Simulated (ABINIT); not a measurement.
**Worked example: self-consistent single point of MgSiN2 (Pna2_1, 16 atoms in the cell) in ABINIT**

Level of theory: PBE, norm-conserving pseudopotentials (PseudoDojo nc-sr-05 PBE standard) (plane waves; ABINIT 10.0.3).

Input:

```
# MgSiN2, PseudoDojo nc-sr-05 PBE standard
pp_dirpath "./"
pseudos "Mg.upf, Si.upf, N.upf"
acell 3*1.0 Angstrom
rprim
         5.2440570000    0.0000000000    0.0000000000
         0.0000000000    6.4300570000    0.0000000000
         0.0000000000    0.0000000000    4.9606940000
natom 16
ntypat 3
znucl 12 14 7
typat 1 1 1 1 2 2 2 2 3 3 3 3 3 3 3 3
xcart
         5.7808011142   10.6569539940    9.2545488161
         4.1290303978    1.4940927017    4.5673722921
         9.0839461537    4.5814306462    4.5673722921
         0.8258853582    7.5696160496    9.2545488161
         0.6939855008    1.5243488080    0.0040309718
         9.2158460111   10.6266978878    4.6912074958
         4.2609302552    7.5998721558    4.6912074958
         5.6489012567    4.5511745399    0.0040309718
         6.0400423065   10.2553619007    3.8538902816
         3.8697892054    1.8956847950    8.5410668056
         8.8247049614    4.1798385529    8.5410668056
         1.0851265506    7.9712081429    3.8538902816
         5.4340561096    4.9220244850    3.2553378395
         4.4757754024    7.2290222107    7.9425143635
         9.4306911583   10.9975478329    7.9425143635
         0.4791403536    1.1534988628    3.2553378395
ecut 42
ixc 11
occopt 1
nband 50
kptopt 1
ngkpt 3 3 4
nshiftk 1
shiftk 0 0 0
nstep 80
toldfe 1.0e-09
diemac 12
prtwf 0
prtden 0
enunit 2
```

The program printed (abridged):

```
 Symmetries : space group Pn a 2_1 (# 33); Bravais oP (primitive ortho.)

 -outvars: echo values of preprocessed input variables --------
            acell      1.8897261329E+00  1.8897261329E+00  1.8897261329E+00 Bohr
           diemac      1.20000000E+01
             ecut      4.20000000E+01 Hartree
           enunit           2
              ixc          11
         kptrlatt        3    0    0      0    3    0      0    0    4
          kptrlen      2.97294947E+01
            natom          16
            nband          50
            ngfft          60      72      60
             nkpt          12
            nstep          80
             nsym           4
           ntypat           3
            rprim      5.2440570000E+00  0.0000000000E+00  0.0000000000E+00
                       0.0000000000E+00  6.4300570000E+00  0.0000000000E+00
                       0.0000000000E+00  0.0000000000E+00  4.9606940000E+00
          spgroup          33
           toldfe      1.00000000E-09 Hartree
            typat      1  1  1  1  2  2  2  2  3  3  3  3  3  3  3  3
             xred      5.8333999854E-01  8.7703999726E-01  9.8721999787E-01
                       4.1665999709E-01  1.2295999837E-01  4.8721999787E-01
                       9.1665999709E-01  3.7703999726E-01  4.8721999787E-01
                       8.3339998544E-02  6.2295999837E-01  9.8721999787E-01
                       7.0029998602E-02  1.2544999836E-01  4.2999999698E-04
                       9.2996999703E-01  8.7454999727E-01  5.0043000000E-01
                       4.2996999703E-01  6.2544999836E-01  5.0043000000E-01
                       5.7002999860E-01  3.7454999727E-01  4.2999999698E-04
                       6.0949999843E-01  8.4398999740E-01  4.1110999820E-01
                       3.9049999720E-01  1.5600999823E-01  9.1110999820E-01
                       8.9049999720E-01  3.4398999740E-01  9.1110999820E-01
   [... lines left out ...]

 Exchange-correlation functional for the present dataset will be:
  GGA: Perdew-Burke-Ernzerhof functional - ixc=11
 Citation for XC functional:
  J.P.Perdew, K.Burke, M.Ernzerhof, PRL 77, 3865 (1996)

 Real(R)+Recip(G) space primitive vectors, cartesian coordinates (Bohr,Bohr^-1):
 R(1)=  9.9098316  0.0000000  0.0000000  G(1)=  0.1009099  0.0000000  0.0000000
 R(2)=  0.0000000 12.1510467  0.0000000  G(2)=  0.0000000  0.0822974  0.0000000
 R(3)=  0.0000000  0.0000000  9.3743531  G(3)=  0.0000000  0.0000000  0.1066740
 Unit cell volume ucvol=  1.1288111E+03 bohr^3
 Angles (23,13,12)=  9.00000000E+01  9.00000000E+01  9.00000000E+01 degrees

 getcut: wavevector=  0.0000  0.0000  0.0000  ngfft=  60  72  60
         ecut(hartree)=     42.000   => boxcut(ratio)=   2.03109

12 -101130 1 -1 1510                          pspcod,pspxc,lmax,lloc,mmax
     nproj     2     2     0

12 -101130 2 -1 1510                          pspcod,pspxc,lmax,lloc,mmax
     nproj     2     2     2

12 -101130 1 -1 1058                          pspcod,pspxc,lmax,lloc,mmax
     nproj     2     2     0

   1.11326328E+04                                ecore*ucvol(ha*bohr**3)

_setup2: Arith. and geom. avg. npw (full set) are   14676.139   14676.128
--- !BeginCycle
solver: {iscf: 7, nstep: 80, nline: 4, wfoptalg: 0, }
tolerances: {toldfe: 1.00E-09, }
...

     iter   Etot(hartree)      deltaE(h)  residm     vres2
 ETOT  1  -337.02926177693    -3.370E+02 1.693E-01 3.232E+03
 ETOT  2  -337.60745274123    -5.782E-01 1.828E-02 1.862E+03
 ETOT  3  -338.17536067923    -5.679E-01 8.064E-03 2.493E+01
 ETOT  4  -338.18150168851    -6.141E-03 2.529E-03 2.973E-01
 ETOT  5  -338.18156998845    -6.830E-05 1.325E-03 1.462E-02
 ETOT  6  -338.18157150493    -1.516E-06 6.310E-04 1.104E-02
 ETOT  7  -338.18157312354    -1.619E-06 9.915E-04 7.784E-04
 ETOT  8  -338.18157326212    -1.386E-07 7.353E-04 6.364E-06
 ETOT  9  -338.18157326306    -9.370E-10 7.749E-04 5.772E-07
 ETOT 10  -338.18157326317    -1.048E-10 4.720E-04 2.651E-08
 At SCF step   10, etot is converged :
  for the second time, diff in etot=  1.048E-10 < toldfe=  1.000E-09

 Cartesian components of stress tensor (hartree/bohr^3)
  sigma(1 1)= -2.51104794E-04  sigma(3 2)=  0.00000000E+00
  sigma(2 2)= -2.64298830E-04  sigma(3 1)=  0.00000000E+00
  sigma(3 3)= -2.55357684E-04  sigma(2 1)=  0.00000000E+00

 ----iterations are completed or convergence reached----

 reduced coordinates (array xred) for   16 atoms
       0.583339998544      0.877039997260      0.987219997872
       0.416659997087      0.122959998371      0.487219997872
       0.916659997087      0.377039997260      0.487219997872
       0.083339998544      0.622959998371      0.987219997872
       0.070029998602      0.125449998358      0.000429999997
       0.929969997029      0.874549997273      0.500429999997
       0.429969997029      0.625449998358      0.500429999997
       0.570029998602      0.374549997273      0.000429999997
       0.609499998430      0.843989997404      0.411109998204
       0.390499997202      0.156009998227      0.911109998204
       0.890499997202      0.343989997404      0.911109998204
       0.109499998430      0.656009998227      0.411109998204
       0.548349998698      0.405069997137      0.347259998485
       0.451649996934      0.594929998494      0.847259998485
       0.951649996934      0.905069997137      0.847259998485
       0.048349998698      0.094929998494      0.347259998485
 cartesian forces (eV/Angstrom) at end:
    1     -0.00267851838956     0.01487133160601     0.03979556105353
    2      0.00267851838956    -0.01487133160601     0.03979556105353
    3      0.00267851838956     0.01487133160601     0.03979556105353
    4     -0.00267851838956    -0.01487133160601     0.03979556105353
    5      0.02335467917072     0.03759913552955    -0.04758397880734
    6     -0.02335467917072    -0.03759913552955    -0.04758397880734
    7     -0.02335467917072     0.03759913552955    -0.04758397880734
    8      0.02335467917072    -0.03759913552955    -0.04758397880734
    9     -0.11255584166815     0.18283695835078    -0.13598477457274
   [... lines left out ...]
 Fermi (or HOMO) energy (hartree) =   0.19357   Average Vxc (hartree)=  -0.40078
 Fermi (or HOMO) energy (eV) =   5.26738   Average Vxc (eV)= -10.90577
   [... lines left out ...]
 -67.91520  -67.91348  -67.91334  -67.91164  -34.75020  -34.74647  -34.74187  -34.73044
 -34.72986  -34.72200  -34.71483  -34.71417  -34.69551  -34.69006  -34.68910  -34.68316
 -11.00464   -9.50251   -9.37955   -8.03518   -8.03168   -7.87456   -7.71016   -7.68917
  -2.83146   -1.54584   -0.72300   -0.05003    0.10496    0.26352    0.40928    1.36216
   1.62797    1.69162    2.22942    2.46387    2.89635    3.12352    3.42100    3.50900
   4.02831    4.18998    4.47644    4.49945    4.64673    4.75949    4.82655    4.90497
   9.61455   10.81276
 prteigrs : prtvol=0 or 1, do not print more k-points.

--- !EnergyTerms
comment             : Components of total free energy in Hartree
kinetic             :  2.01672890997416E+02
hartree             :  1.02194229759804E+02
xc                  : -6.34862934038974E+01
Ewald energy        : -2.06948467654949E+02
psp_core            :  9.86226374918332E+00
local_psp           : -3.02654058851564E+02
non_local_psp       : -7.88221378591592E+01
total_energy        : -3.38181573263167E+02
total_energy_eV     : -9.20238860444274E+03
band_energy         : -5.17039422333792E+01
...

-Cartesian components of stress tensor (GPa)         [Pressure=  7.5589E+00 GPa]
- sigma(1 1)= -7.38775685E+00  sigma(3 2)=  0.00000000E+00
- sigma(2 2)= -7.77593874E+00  sigma(3 1)=  0.00000000E+00
- sigma(3 3)= -7.51288119E+00  sigma(2 1)=  0.00000000E+00

 Calculation completed.
```

The run converged in 10 iterations.

The starting cell comes from a database of computed structures (which also holds hypothetical and non-ambient phases and stackings), without a prior relaxation at this level. Its lattice was rescaled by a random factor within 2.5 % of one. With a pressure of about 8 GPa the cell is away from its equilibrium volume at this level.

Cost on one core of a shared machine: roughly 4 min.
